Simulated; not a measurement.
# TiC: uniaxial strain ε_yy = +1.94 %

Base system: TiC in the rock salt structure (space group Fm-3m, No. 225; a = 4.333 Å; relaxed with 0.1 eV smearing). Axes: x, y, z lie along the cube axes.

Modification: the cell is stretched by 1.94 % along y with no lateral relaxation, atoms relaxed at fixed cell.

All numbers come from PBE/PAW, no spin-orbit coupling. k-mesh 23×23×23 (Γ-centred); smearing 0.1 eV (Fermi–Dirac).

```tsv
quantity	base	changed	shift
volume per atom	10.17 Å³	10.37 Å³	+0.20 Å³
space group	Fm-3m (No. 225)	I4/mmm (No. 139)	–
energy relative to the base (free energy F)	0 meV/atom	+5.6 meV/atom	+5.6 meV/atom
pressure (mean of the normal stresses, compression positive)	0.0 GPa	-4.5 GPa	-4.5 GPa
band gap	zero	zero	–
stress (xx, yy, zz, yz, xz, xy; compression positive)	–	(-2.3, -8.8, -2.3, 0.0, 0.0, 0.0) GPa	–
```

No phonon test of stability was made. The final runs are not spin-polarised.
